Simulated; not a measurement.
A structure of (SrZrO3)4/(BaZrO3)4 cubic perovskite (001) superlattice on SrZrO3 (SrZrO3 held in this type, which need not be the stable form; untilted and non-polar, as the cell's symmetry holds it, where a distortion can lie lower) off equilibrium:

```
CELL_PARAMETERS angstrom
      4.17207     0.00000     0.00000
      0.00000     4.17207     0.00000
      0.00000     0.00000    33.92084
ATOMIC_POSITIONS crystal
  Sr 0.00000 0.00000 0.00000
  O  0.50000 0.50000 0.00000
  Zr 0.50000 0.50000 0.06150
  O  0.50000 0.00000 0.06150
  O  0.00000 0.50000 0.06150
  Sr 0.00000 0.00000 0.12299
  O  0.50000 0.50000 0.12299
  Zr 0.50000 0.50000 0.18449
  O  0.50000 0.00000 0.18449
  O  0.00000 0.50000 0.18449
  Sr 0.00000 0.00000 0.24599
  O  0.50000 0.50000 0.24599
  Zr 0.50000 0.50000 0.30749
  O  0.50000 0.00000 0.30749
  O  0.00000 0.50000 0.30749
  Sr 0.00000 0.00000 0.36898
  O  0.50000 0.50000 0.36898
  Zr 0.50000 0.50000 0.43048
  O  0.50000 0.00000 0.43048
  O  0.00000 0.50000 0.43048
  Ba 0.00000 0.00000 0.49398
  O  0.50000 0.50000 0.49398
  Zr 0.50000 0.50000 0.55749
  O  0.50000 0.00000 0.55749
  O  0.00000 0.50000 0.55749
  Ba 0.00000 0.00000 0.62099
  O  0.50000 0.50000 0.62099
  Zr 0.50000 0.50000 0.68449
  O  0.50000 0.00000 0.68449
  O  0.00000 0.50000 0.68449
  Ba 0.00000 0.00000 0.74799
  O  0.50000 0.50000 0.74799
  Zr 0.50000 0.50000 0.81150
  O  0.50000 0.00000 0.81150
  O  0.00000 0.50000 0.81150
  Ba 0.00000 0.00000 0.87500
  O  0.50000 0.50000 0.87500
  Zr 0.50000 0.50000 0.93850
  O  0.50000 0.00000 0.93850
  O  0.00000 0.50000 0.93850
```

The numbers are results of PBE (plane waves to 420 eV, PAW), not measurements. No spin–orbit coupling. Its k-point mesh 6×6×1, Fermi–Dirac width 0.01 eV.

### Question
What forces act on the atoms (eV/Å, in the order given), and what is the pressure?

### Answer
```csv
atom,Fx,Fy,Fz
Sr1,0.000,0.000,-0.044
O2,0.000,0.000,-0.122
Zr3,0.000,0.000,0.007
O4,0.000,0.000,0.003
O5,0.000,0.000,0.003
Sr6,0.000,0.000,-0.002
O7,0.000,0.000,-0.006
Zr8,0.000,0.000,0.000
O9,0.000,0.000,0.000
O10,0.000,0.000,0.000
Sr11,0.000,0.000,0.002
O12,0.000,0.000,0.006
Zr13,0.000,0.000,-0.007
O14,0.000,0.000,-0.003
O15,0.000,0.000,-0.003
Sr16,0.000,0.000,0.044
O17,0.000,0.000,0.122
Zr18,0.000,0.000,0.378
O19,0.000,0.000,-0.170
O20,0.000,0.000,-0.170
Ba21,0.000,0.000,0.038
O22,0.000,0.000,0.109
Zr23,0.000,0.000,-0.009
O24,0.000,0.000,-0.004
O25,0.000,0.000,-0.004
Ba26,0.000,0.000,0.002
O27,0.000,0.000,0.005
Zr28,0.000,0.000,0.000
O29,0.000,0.000,0.000
O30,0.000,0.000,0.000
Ba31,0.000,0.000,-0.002
O32,0.000,0.000,-0.005
Zr33,0.000,0.000,0.009
O34,0.000,0.000,0.004
O35,0.000,0.000,0.004
Ba36,0.000,0.000,-0.038
O37,0.000,0.000,-0.109
Zr38,0.000,0.000,-0.378
O39,0.000,0.000,0.170
O40,0.000,0.000,0.170
```

Pressure: 0.69 GPa.
